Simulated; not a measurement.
Starting structure for the (113) surface of germanium, 1 pair of surface atoms bonded, Cl on 3 of 4 dangling bonds, none on a paired Ge at depth 0.0 Å (bottom of the slab: built like the top, H on every dangling bond, free).

```yaml
crystal:
  lattice:
    - [8.14587, 0.00000, 0.00000]
    - [2.03647, 6.75420, 0.00000]
    - [0.00000, 0.00000, 30.50000]
  atoms:
    - { symbol: Ge, position: [0.09679, 0.00000, 0.31222] }
    - { symbol: Ge, position: [0.40321, 0.00000, 0.31222] }
    - { symbol: Ge, position: [0.40909, 0.36364, 0.32646] }
    - { symbol: Ge, position: [0.90909, 0.36364, 0.32646] }
    - { symbol: Ge, position: [0.13636, 0.45455, 0.36916] }
    - { symbol: Ge, position: [0.63636, 0.45455, 0.36916] }
    - { symbol: Ge, position: [0.54545, 0.81818, 0.38340] }
    - { symbol: Ge, position: [0.04545, 0.81818, 0.38340] }
    - { symbol: Ge, position: [0.27273, 0.90909, 0.42610] }
    - { symbol: Ge, position: [0.77273, 0.90909, 0.42610] }
    - { symbol: Ge, position: [0.68182, 0.27273, 0.44034] }
    - { symbol: Ge, position: [0.18182, 0.27273, 0.44034] }
    - { symbol: Ge, position: [0.40909, 0.36364, 0.48304] }
    - { symbol: Ge, position: [0.90909, 0.36364, 0.48304] }
    - { symbol: Ge, position: [0.81818, 0.72727, 0.49728] }
    - { symbol: Ge, position: [0.31818, 0.72727, 0.49728] }
    - { symbol: Ge, position: [0.54545, 0.81818, 0.53998] }
    - { symbol: Ge, position: [0.04545, 0.81818, 0.53998] }
    - { symbol: Ge, position: [0.95455, 0.18182, 0.55422] }
    - { symbol: Ge, position: [0.45455, 0.18182, 0.55422] }
    - { symbol: Ge, position: [0.68182, 0.27273, 0.59693] }
    - { symbol: Ge, position: [0.18182, 0.27273, 0.59693] }
    - { symbol: Ge, position: [0.09091, 0.63636, 0.61116] }
    - { symbol: Ge, position: [0.59091, 0.63636, 0.61116] }
    - { symbol: Ge, position: [0.81818, 0.72727, 0.65387] }
    - { symbol: Ge, position: [0.31818, 0.72727, 0.65387] }
    - { symbol: Ge, position: [0.13048, 0.09091, 0.66810] }
    - { symbol: Ge, position: [0.82407, 0.09091, 0.66810] }
    - { symbol: H, position: [0.05757, 0.93942, 0.26469] }
    - { symbol: H, position: [0.47272, 0.93942, 0.26469] }
    - { symbol: H, position: [0.38048, 0.47809, 0.28165] }
    - { symbol: H, position: [0.88048, 0.47809, 0.28165] }
    - { symbol: Cl, position: [0.85864, 0.56544, 0.71722] }
    - { symbol: Cl, position: [0.35864, 0.56544, 0.71722] }
    - { symbol: Cl, position: [0.72577, 0.17656, 0.73531] }
```

Method: PBE (plane waves to 420 eV, PAW).

Slab: 35 atoms, 14.4 Å thick at the start with caps and adatoms; k 4x4x1, smearing 0.025 eV, dipole-corrected; 4 atoms held, the rest relaxed; no symmetry held; spin-polarised, no spin-orbit, no U. Held atoms (counted from 1): 13, 14, 15, 16.

Problem. Which atoms move most when this structure relaxes, how far, and what energy is gained?

Solution. the energy falls by 0.73 eV. The run ends with a moment of 0.8 μB a cell, a value that depends on the mesh. It is one candidate, not shown to be the stable structure of the face. Moves over a fifth of the largest (Å, atoms counted from 1):

```csv
atom,Δx,Δy,Δz
Cl35,-0.22,-0.22,-0.19
H29,-0.16,-0.11,0.30
H30,0.07,-0.12,0.24
Cl33,0.12,-0.04,-0.18
Cl34,-0.12,-0.02,-0.18
Ge1,-0.04,0.09,0.17
Ge23,0.02,-0.11,-0.12
Ge25,0.10,0.02,-0.12
Ge2,0.00,0.05,0.14
Ge26,-0.07,0.09,-0.08
Ge27,0.13,0.03,0.04
Ge5,0.02,0.11,0.06
Ge22,-0.03,-0.12,0.02
Ge28,0.03,-0.09,-0.09
H31,-0.08,-0.09,0.03
Ge3,-0.08,-0.05,0.04
H32,0.08,-0.02,0.06
Ge4,0.08,0.00,0.06
Ge8,0.05,0.08,0.03
Ge21,0.02,0.03,0.09
Ge6,-0.02,-0.08,-0.05
Ge7,-0.06,-0.05,-0.05
```

Path of the relaxation:

```csv
step,E − E_final (eV),largest force component (eV/Å)
1,0.732,0.995
2,0.092,0.431
3,0.015,0.262
4,0.005,0.059
6,0.000,0.016
```
